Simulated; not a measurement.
**Bi2Se3: Se → Pt**

Start from Bi₂Se₃ in the Bi2Te3 type structure (space group R-3m, No. 166; a = 4.0814 Å, c = 27.6656 Å (hexagonal axes)).

Modification: every Se is replaced by Pt; the structure is relaxed again.

Calculations: PBEsol-D3(BJ) (PAW, no spin-orbit coupling). Γ-centred 14×14×14 mesh, Fermi–Dirac width 0.05 eV, for the changed cell.

```yaml
volume_per_atom: 20.38 Å³ (base 26.61 Å³)
density: 16.35 g/cm³ (base 8.17 g/cm³)
c/a ratio: 5.431 (base 6.778)
space_group: R-3m (No. 166) (base R-3m (No. 166))
shortest_interatomic_distance: 2.600 Å (base 2.835 Å)
band_gap: zero (base zero)
```

Final structure:

```yaml
crystal:
  lattice:
    - [2.01025, 1.16062, 7.27820]
    - [-2.01025, 1.16062, 7.27820]
    - [0.00000, -2.32124, 7.27820]
  atoms:
    - { symbol: Bi, position: [0.40496, 0.40496, 0.40496] }
    - { symbol: Bi, position: [0.59504, 0.59504, 0.59504] }
    - { symbol: Pt, position: [0.00000, 0.00000, 0.00000] }
    - { symbol: Pt, position: [0.19347, 0.19347, 0.19347] }
    - { symbol: Pt, position: [0.80653, 0.80653, 0.80653] }
```

With Bi present, leaving out spin-orbit coupling can change the band edges. Stability against distortions was not tested. As relaxed here, Bi2Pt3 is a hypothetical phase, not in the database extracts checked. The final runs are not spin-polarised. Bi2Pt3 kept its space group on relaxing, but its cell shrank strongly along c and Pt–Pt bonds of 2.600 Å formed between the layers, so it is no longer a layered crystal like its parent. Gaps under 0.05 eV, about the width of the smearing, are given as zero. Bi2Se3 is really a semiconductor: spin-orbit coupling, left out here, inverts its bands at Γ and shapes its gap, so the zero given for it is not a property of the material.
